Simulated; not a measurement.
O on the 1x1 (111) surface of fcc Ag, one in a 1x1 cell, energies for each (7.5 Å²). Energies are against ½ O2(g), without zero-point or thermal terms; each row is named by its start.

These are PBE (plane waves to 420 eV, PAW) values and carry that method's errors.

Model: slab of 4 Ag layers, 7.1 Å thick at the start under the adsorbate (thin: gaps and levels are the slab's own), 12x12x1 mesh, Fermi-Dirac 0.1 eV, dipole correction, 2 atoms held, the rest relaxed; each run with such symmetry as its start has; spin-polarised, no spin-orbit, no U, no dispersion correction.

A negative adsorption energy means that the adsorbate is more stable on the surface than in its reference. Starts that drift may end in the same place. Heights count from the host atoms within 0.3 Å of the top one.

```tsv
starting site	E_ads (eV)	height (Å)	nearest host atom (Å)	bonded to	Δ work function (eV)	lateral drift (Å)	moment (μB)
top Ag	1.62	2.04	Ag 2.04	Ag	4.14	0.0	1.4
hollow Ag-Ag-Ag over Ag at depth 2.4 Å	[?]	[?]	Ag 2.16	3 Ag	3.55	0.0	1.2
hollow Ag-Ag-Ag over Ag at depth 4.7 Å	0.94	1.32	Ag 2.15	3 Ag	3.51	0.0	1.2
bridge Ag-Ag (span 2.9 Å)	0.94	1.32	Ag 2.14	3 Ag	3.50	0.9	1.2
```

Question: Some entries are withheld; supply them.

Answer: 
- hollow Ag-Ag-Ag over Ag at depth 2.4 Å, E_ads (eV): 0.99
- hollow Ag-Ag-Ag over Ag at depth 2.4 Å, height (Å): 1.34
